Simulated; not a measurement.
The starting structures come from a database of crystals and need not be the phases stable at ambient conditions.

Inside the gap of an insulator the Bloch states are evanescent, with a wavenumber k + iκ along the transport direction.

Given:

```yaml
crystal:
  lattice:
    - [5.44778, 0.00000, 0.00000]
    - [2.72389, 5.33399, 0.00000]
    - [2.72389, -0.46367, 1.50273]
  atoms:
    - { symbol: Al, position: [0.00074, 0.99926, 0.99926] }
    - { symbol: Ga, position: [0.83616, 0.49717, 0.49717] }
    - { symbol: N, position: [0.22153, 0.11180, 0.11180] }
    - { symbol: N, position: [0.37184, 0.62816, 0.62816] }
```

Space group of this cell: P3m1. The cell is taken as given.

Transport runs along the normal of the first two printed cell vectors, the (111) plane of the conventional cell.

No gap correction and no spin-orbit coupling; mid-gap values are interpolated between computed energies.

### Question
Estimate the band gap and the smallest decay constant κ at mid-gap that the program with r2SCAN returns for this system.

### Answer
Gap 3.37 eV on a 20×20×20 mesh; κ = 0.224 1/Å, at the zone centre.
